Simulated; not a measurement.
## By hand: energy of one form of B2O3 over another

This concerns the energy of one form of B2O3 over another. The value is E(A) − E(B), in meV per atom.

A: B2O3 (P-6), 20 atoms in the cell; this is a structure built by hand that this text hasn't matched to a measured one.
```xyz
20
Lattice="0.0000 0.0000 6.1474 6.6537 0.0000 0.0000 -3.3268 5.7623 0.0000" Properties=species:S:1:pos:R:3 pbc="T T T"
O      2.6488     3.1144     0.0000
B      1.3134     3.4411     0.0000
O      1.0102     4.7885     0.0000
B      3.3268     1.9208     0.0000
O      2.6322     0.7367     0.0000
B     -0.3099     5.1791     0.0000
O     -1.3252     4.2428     0.0000
O      4.6996     1.9112     0.0000
B     -1.0035     2.9043     0.0000
O      0.3151     2.4932     0.0000
O     -0.6805     1.1915     3.0737
B      4.6497     1.5096     3.0737
O      4.3408     2.8632     3.0737
B      0.0000     0.0000     3.0737
O      2.6352     4.5771     3.0737
B      3.0215     3.2720     3.0737
O      2.0037     2.3276     3.0737
O     -1.9547     5.7558     3.0737
B      2.3093     0.9807     3.0737
O      3.6361     0.5714     3.0737
```

B: B2O3 (P-62c), 10 atoms in the cell; this is a structure built by hand that this text hasn't matched to a measured one.
```xyz
10
Lattice="4.3864 0.0000 0.0000 -2.1932 3.7987 0.0000 0.0000 0.0000 6.6681" Properties=species:S:1:pos:R:3 pbc="T T T"
O      3.5556     1.0925     1.6670
B      2.1932     1.2662     1.6670
B      0.0000     0.0000     1.6670
O      1.6624     2.5330     1.6670
O      1.3615     0.1732     1.6670
O     -0.8316     3.6255     5.0011
B      0.0000     0.0000     5.0011
B      0.0000     2.5325     5.0011
O     -0.5308     1.2657     5.0011
O      1.3624     2.7062     5.0011
```

Method: PAW, neutral cells at 0 K with nuclei at rest, on structures from PBE+D3(BJ). The program runs with its PAW set soft_1. Other levels take these structures. The lattices are those relaxed with PBE+D3(BJ), so at other levels the solids can be strained, which adds to the spread. Larger cells are relaxed from a start prepared with the learned potential CHGNet, on a coarser mesh till forces fall under 0.03 eV/Å, which some starts already meet. A dispersion term (D3(BJ), or D4 for r2SCAN) was computed beside these levels and is taken off wherever the name lacks it.

Total energies of the cells in eV, at zero smearing width. They compare only within one column; the weights balance every element.

```tsv
cell	atoms	weight	r2SCAN	LDA
A: B2O3 (P-6)	20	+1	-8094.69773	-7878.87064
B: B2O3 (P-62c)	10	−2	-4047.12702	-3939.26566
```

r2SCAN: (-8094.69773) − 2 × (-4047.12702) = -0.444 eV; dividing by 20 atoms gives -22 meV/atom.

LDA: (-7878.87064) − 2 × (-3939.26566) = -0.339 eV; dividing by 20 atoms gives -17 meV/atom.

What follows from the r2SCAN value: Against the thermal energy at 300 K, k_BT = 25.9 meV, the difference of 22.2 meV per atom is 0.86 k_BT. To turn the order at 1000 K, where k_BT = 86.2 meV, the higher one would need 0.26 k_B per atom more entropy.
